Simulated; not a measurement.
## Several settings converged on Nb₃Sn (Pm-3n, 8 atoms in the cell)

```
Nb3Sn
1.0
    5.30587     0.00000     0.00000
    0.00000     5.30587     0.00000
    0.00000     0.00000     5.30587
Nb Sn
6 2
Direct
  0.25000   0.00000   0.50000
  0.50000   0.25000   0.00000
  0.50000   0.75000   0.00000
  0.75000   0.00000   0.50000
  0.00000   0.50000   0.75000
  0.00000   0.50000   0.25000
  0.50000   0.50000   0.50000
  0.00000   0.00000   0.00000
```

Base method: PBE (plane waves, PAW).

Base settings: basis.ecutwfc = 30.9 Ry; kpoints.mp_grid.grid = 6 6 6; hamiltonian.xc = pbe; hamiltonian.pseudopotentials = {kind: paw} (the program's default PAW files); scf.occupations.method = fermi_dirac; scf.occupations.width = 0.0073 Ry.

Core times come from one kind of shared machine, to one figure; runs under 30 s give none.

**Zone-centre phonons against the cutoff**

In this ladder: phonons.method = dfpt.

The mesh stays at the base's, so the ladder's end is converged at best in this setting alone.

Frequencies are those of the unrelaxed cell, without the LO-TO term of polar crystals.

Only quantities that move along the ladder and can be compared are tabulated.

```tsv
basis.ecutwfc	highest zone-centre frequency (cm⁻¹)	lowest optical frequency (cm⁻¹)	core time / last (rough)
15.4 Ry	197.6	83.7	0.2
21.7 Ry	206.3	94.2	0.3
30.9 Ry	204.4	93.2	0.5
46.3 Ry	204.4	93.2	1
```

Coarsest basis.ecutwfc that holds the lowest optical frequency within 2 cm⁻¹ of the last step, with all finer ones: 21.7 Ry, at about 0.3 of the last step's time; the step before is off by 9.5 cm⁻¹.

Coarsest basis.ecutwfc that holds the highest zone-centre frequency within 2 cm⁻¹ of the last step, with all finer ones: 21.7 Ry, at about 0.3 of the last step's time; the step before is off by 6.8 cm⁻¹.

**The force threshold of a relaxation**

On Nb3Sn (Pmm2, 8 atoms in the cell): one atom moved by 0.15 angstrom.

In this ladder: relax = atoms.

The mesh stays at the base's, so the ladder's end is converged at best in this setting alone.

Only quantities that move along the ladder and can be compared are tabulated.

| relax.f_tol | largest force left (eV/Å) | relaxation steps | core time / last (rough) |
|---|---|---|---|
| 0.2 eV/Å | 0.0163 | 3 | 0.6 |
| 0.05 eV/Å | 0.0147 | 4 | 0.8 |
| 0.02 eV/Å | 0.0143 | 4 | 0.7 |
| 0.005 eV/Å | 0.0006 | 5 | 1.0 |
| 0.001 eV/Å | 0.0007 | 6 | 1 |

Coarsest relax.f_tol that holds the largest force left within 0.005 eV/Å of the last step, with all finer ones: 0.005 eV/Å; the step before is off by 0.014 eV/Å.

On the base run: the starting cell has typed, rounded lattice constants, without a prior relaxation at this level. Its lattice was rescaled by up to half a per cent. Spin polarisation is off.

Keys are those of the program.
